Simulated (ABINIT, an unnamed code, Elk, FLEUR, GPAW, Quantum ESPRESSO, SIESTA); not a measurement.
**One structure in several programs: CaGaSiH (P3m1, 4 atoms in the cell)**

Self-consistent single point.

```xyz
4
Lattice="4.0911 0.0000 0.0000 -2.0455 3.5430 0.0000 0.0000 0.0000 4.7628" Properties=species:S:1:pos:R:3 pbc="T T T"
Ca     0.0000     0.0000     0.0000
Ga     2.0456     1.1810     2.6519
Si     0.0000     2.3620     2.0656
H      2.0456     1.1810     4.4056
```

Shared settings, as the unnamed code writes them: kpoints.mp_grid.grid = 5 5 4; scf.occupations.method = fermi_dirac; scf.occupations.width = 0.02 eV. Potentials and cutoffs stand in the table.

```json
[
 {"code": "ABINIT", "model": "PBEsol, PAW (JTH v2.0 PBE PAW, files made for PBE)", "pressure (GPa)": "-2.32", "largest force (eV/Å)": "0.035", "gap on the mesh (eV)": "0.317", "cutoff": "60 Ry"},
 {"code": "Quantum ESPRESSO", "model": "PBEsol, GBRV 1.5 ultrasoft (PBESOL) pseudopotentials", "pressure (GPa)": "-2.42", "largest force (eV/Å)": "0.032", "gap on the mesh (eV)": "0.315", "cutoff": "50 Ry"},
 {"code": "GPAW", "model": "PBEsol, GPAW PAW datasets PBEsol (made by gpaw-setup)", "pressure (GPa)": "-1.06", "largest force (eV/Å)": "0.220", "gap on the mesh (eV)": "0.333", "cutoff": "850 eV"},
 {"code": "Elk", "model": "PBEsol, all-electron FP-LAPW, Elk's shipped species files, default APW+lo basis", "pressure (GPa)": "–", "largest force (eV/Å)": "–", "gap on the mesh (eV)": "0.320", "cutoff": "rgkmax 7"},
 {"code": "SIESTA", "model": "GGA PBEsol, numerical atomic orbitals DZP, PseudoDojo PBEsol standard norm-conserving potentials (rewritten from UPF to PSML)", "pressure (GPa)": "3.16", "largest force (eV/Å)": "0.114", "gap on the mesh (eV)": "0.349", "cutoff": "grid 400 Ry"},
 {"code": "FLEUR", "model": "PBEsol, all-electron FLAPW (FLEUR), scalar-relativistic valence", "pressure (GPa)": "–", "largest force (eV/Å)": "–", "gap on the mesh (eV)": "0.312", "cutoff": "Kmax 4.7 1/bohr"},
 {"code": "unnamed code", "model": "PBEsol, PAW files made with PBE", "pressure (GPa)": "-2.36", "largest force (eV/Å)": "0.036", "gap on the mesh (eV)": "0.311", "cutoff": "default"}
]
```

Size of the force on each atom (eV/Å): Sizes of forces hide their directions.

| code | Ca1 | Ga2 | Si3 | H4 |
|---|---|---|---|---|
| ABINIT | 0.025 | 0.028 | 0.035 | 0.019 |
| Quantum ESPRESSO | 0.024 | 0.027 | 0.032 | 0.019 |
| GPAW | 0.014 | 0.158 | 0.048 | 0.220 |
| SIESTA | 0.002 | 0.046 | 0.114 | 0.067 |
| unnamed code | 0.026 | 0.023 | 0.036 | 0.013 |

A dash marks a value that a program does not give, or that is left out as unsure.

Gaps are read on the mesh. A mesh can miss the band edges, and the 6 6 5 mesh below gives larger gaps, so these values are not converged in the mesh.

The spread over the programs that give each value: pressure within 5.58 GPa; largest force within 0.188 eV/Å; gap on the mesh within 0.038 eV.

SIESTA uses small atom-centred bases, whose incompleteness enters pressures, forces and empty levels differently from a plane-wave cutoff. Elk and FLEUR treat all electrons, but the usual bases taken here (sphere radii, linearisation, local orbitals, empty states) were not tested for convergence, so the values are no reference for the others. The unnamed code's pressure is given at a fixed set of plane waves, as the other plane-wave codes print theirs. In the pressure, GPAW (by 1.28) and SIESTA (by 5.50) lie more than 1 GPa from the median of the plane-wave programs. In the force vectors, GPAW (by 0.202) and SIESTA (by 0.086) lie more than 0.08 eV/Å from the median of the plane-wave programs.

On the base mesh (6 6 5) the same programs gave: the unnamed code pressure -2.35 GPa, gap on the mesh 0.388 eV; Quantum ESPRESSO pressure -2.41 GPa, gap on the mesh 0.392 eV; ABINIT pressure -2.30 GPa, gap on the mesh 0.394 eV; GPAW pressure -1.05 GPa, gap on the mesh 0.409 eV; Elk gap on the mesh 0.397 eV; FLEUR gap on the mesh 0.388 eV; SIESTA pressure 3.18 GPa, gap on the mesh 0.526 eV.

The values differ from the base mesh's, so the mesh still matters here: the table compares the programs at equal settings.

The starting cell comes from a database of computed structures (which also holds hypothetical and non-ambient phases and stackings), without a prior relaxation at this level.

Left out of this page: CP2K (on another mesh).

Keys are those of the unnamed code.
